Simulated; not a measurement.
The starting structures come from a database of crystals and need not be the phases stable at ambient conditions.

 Where the default PAW files enter, the runs use the earlier of the program's two default sets.

## Evanescent states of BaMg2FeH8 (P-3m1, not sure to be the ambient phase, 12 atoms a cell, 10.4 Å³ an atom, -2 GPa at this level) along the normal of (100)

Computed with r2SCAN (plane waves, PAW).

No gap correction and no spin-orbit coupling.

Energies count from the valence-band top; κ is the least over a 8×6 mesh across the current.

```tsv
E (eV)	κ (1/Å)	where
0.05	0.253	off Γ
0.15	0.394	off Γ
0.25	0.396	off Γ
0.35	0.393	off Γ
0.45	?	off Γ
0.55	?	off Γ
0.65	?	off Γ
0.75	?	Γ
0.85	?	Γ
0.95	?	Γ
1.05	?	Γ
1.15	?	Γ
1.25	?	Γ
1.35	?	Γ
1.45	?	Γ
1.55	0.262	Γ
1.65	0.223	Γ
1.75	0.177	Γ
1.85	0.112	Γ
```

Question: Complete the blanks.

Answer: 
- 0.45, κ (1/Å): 0.389
- 0.55, κ (1/Å): 0.384
- 0.65, κ (1/Å): 0.378
- 0.75, κ (1/Å): 0.371
- 0.85, κ (1/Å): 0.365
- 0.95, κ (1/Å): 0.359
- 1.05, κ (1/Å): 0.355
- 1.15, κ (1/Å): 0.350
- 1.25, κ (1/Å): 0.345
- 1.35, κ (1/Å): 0.327
- 1.45, κ (1/Å): 0.296
